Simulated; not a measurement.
The parent structure is GaP in the zinc blende structure (space group F-43m, No. 216; a = 5.4385 Å).

Now apply this change: a fraction x = 0.75 of the Ga sites is given to In, ordered in a cell of 8 atoms (starting symmetry Pmm2) and fully relaxed.

The other end (x = 1) is InP in the zinc blende structure (space group F-43m, No. 216): 25.39 Å³/atom, gap 0.57 eV (both PBEsol without spin-orbit coupling, which strongly underestimates the gap).

Levels (PAW): PBEsol (420 eV, no spin-orbit coupling); PBEsol+SOC (420 eV, with spin-orbit coupling).

The geometry is relaxed with PBEsol.

- PBEsol band gap: 0.72 eV
- PBEsol pressure: 0.0 kbar
- PBEsol gap character: direct at Γ
- PBEsol valence-band top at Γ: 0.00, -0.04, -0.10 eV

With PBEsol+SOC at the same geometry, the band gap shrinks by 0.02 eV to 0.70 eV; the pressure goes from zero to -0.6 kbar; the gap character (in this cell's own zone, which can be folded) remains direct at Γ; the valence-band top at Γ (three highest Kramers pairs, from the VBM) goes from 0.00, -0.04, -0.10 eV to 0.00, -0.05, -0.15 eV.

Single points use the geometry relaxed with PBEsol. Differences between runs with and without spin-orbit coupling are approximate. Each cell is one ordered arrangement of few atoms, which overstates ordering effects compared with a random alloy. No phonon test of stability was made. Labels are those of the standard path for the cell's own space group.
